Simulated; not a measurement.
Where the default PAW files enter, the runs use the earlier of the program's two default sets.

# Evanescent states of SiC (P6_3mc, 12 atoms a cell, 10.3 Å³ an atom) along the normal of (111)

Level of theory: r2SCAN (plane waves, PAW).

No gap correction and no spin-orbit coupling.

Energies count from the valence-band top; κ is the least over a 6×2 mesh across the current.

```tsv
E (eV)	κ (1/Å)	where
0.06	0.067	Γ
0.18	0.112	Γ
0.30	0.141	Γ
0.42	0.163	Γ
0.54	0.182	Γ
0.66	(withheld)	Γ
0.78	(withheld)	Γ
0.90	(withheld)	Γ
1.02	(withheld)	Γ
1.14	(withheld)	Γ
1.26	(withheld)	Γ
1.38	(withheld)	Γ
1.50	(withheld)	Γ
1.62	(withheld)	Γ
1.74	(withheld)	Γ
1.86	0.161	Γ
1.98	0.146	Γ
2.10	0.129	Γ
2.22	0.102	off Γ
2.34	0.055	off Γ
```

Complete the blanks.


- 0.66, κ (1/Å): 0.198
- 0.78, κ (1/Å): 0.212
- 0.90, κ (1/Å): 0.224
- 1.02, κ (1/Å): 0.222
- 1.14, κ (1/Å): 0.216
- 1.26, κ (1/Å): 0.210
- 1.38, κ (1/Å): 0.202
- 1.50, κ (1/Å): 0.194
- 1.62, κ (1/Å): 0.185
- 1.74, κ (1/Å): 0.174
